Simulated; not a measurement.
Start from AlN in the zinc blende structure (space group F-43m, No. 216; a = 4.403 Å).

Structures relaxed with DFT with PBE, PAW potentials and a 420 eV plane-wave cutoff, spin-orbit coupling left out.

Base:

Simulated powder pattern, Cu Kα1, λ = 1.54056 Å (kinematic, ideal powder, no thermal factors, no anomalous dispersion; the 8 strongest lines at most, above 2 %, up to 2θ = 90°):

```
2θ (°)  I/Imax (%)    hkl
------  ----------  -----
35.28          100  (111)
40.96           11  (200)
59.31           50  (220)
70.93           33  (311)
74.60          3.5  (222)
88.81          7.3  (400)
```

Perturbation: an isotropic linear strain of +3.00 %; the atoms relax in the strained cell.

After the change:

Simulated powder pattern, Cu Kα1, λ = 1.54056 Å (kinematic, ideal powder, no thermal factors, no anomalous dispersion; the 8 strongest lines at most, above 2 %, up to 2θ = 90°):

| 2θ (°) | d (Å) | I/Imax (%) | hkl |
|---|---|---|---|
| 34.22 | 2.618 | 100 | (111) |
| 39.72 | 2.268 | 11 | (200) |
| 57.42 | 1.603 | 51 | (220) |
| 68.57 | 1.367 | 34 | (311) |
| 72.08 | 1.309 | 3.5 | (222) |
| 85.59 | 1.134 | 7.3 | (400) |

The indices refer to the base's conventional cell; one index is shown for lines that coincide.

Whether these cells are dynamically stable was not tested. This is not the structure that AlN has at room temperature and ambient pressure.
